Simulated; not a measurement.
# The (210) surface of rock-salt TiC in its 1x1 cell (cut with top plane C + Ti, bottom plane C + Ti), outermost plane spacing 0.97 Å in the ideal cut

The numbers are results of PBE (plane waves to 420 eV, PAW), not measurements.

Model: 22-atom slab, C11Ti11, 9.7 Å thick at the start (thin: gaps and levels are the slab's own), 10x8x1 mesh, Fermi-Dirac 0.1 eV, dipole correction, all atoms relaxed; held to the part of the start's symmetry that mesh and held atoms allow; no spin, no spin-orbit, no U.

```json
{
 "surface energy (mean of both faces)": "2.66 J/m²",
 "surface_energy_before_relaxation": "3.13 J/m²",
 "work_function_of_the_top_face": "4.07 eV",
 "energy_released_by_relaxation": "1.23 eV",
 "cost": "very roughly 11 core-minutes"
}
```
